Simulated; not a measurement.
System: rutile NiF₂. Method: PBE-D3(BJ) (plane waves, PAW).

Numerical settings: plane-wave cutoff 520 eV, 8×8×12 k mesh (along the axes of the cell as run), Fermi–Dirac smearing 0.01 eV, spin-polarised with parallel moments, scalar-relativistic PAW data made under PBE.

Energies at three volumes about the minimum:

```
V (Å³/atom)  E − E_lowest (meV/atom)
-----------  -----------------------
11.139                          1.64
11.366                          0.00
11.594                          1.54
```

**Question.** Fit a parabola by hand: where is the minimum, and what is the bulk modulus?

**Answer.** Slopes: (0.00 − 1.64)/(11.366 − 11.139) = -7.225 and (1.54 − 0.00)/(11.594 − 11.366) = 6.754 meV/Å³. Curvature E″ = 2 × (6.754 − (-7.225))/(11.594 − 11.139) = 61.446 meV/Å⁶. From the middle of the first interval, the slope vanishes at V0 = 11.2525 − (-7.225)/61.446 = 11.370 Å³/atom. B = V0 E″ = 11.370 × 61.446 meV/Å³ × 0.1602 GPa per meV/Å³ = 112 GPa. The full Birch–Murnaghan fit to all volumes gives V0 = 11.365 Å³/atom and B0 = 112 GPa.

Shape and atoms are relaxed at each volume.

Note: the magnetic order was assumed, not searched for or taken from measurement; without U or exact exchange, gaps and moments of open d shells tend to come out too small; the bulk modulus comes from volumes at which shape and atoms were relaxed.
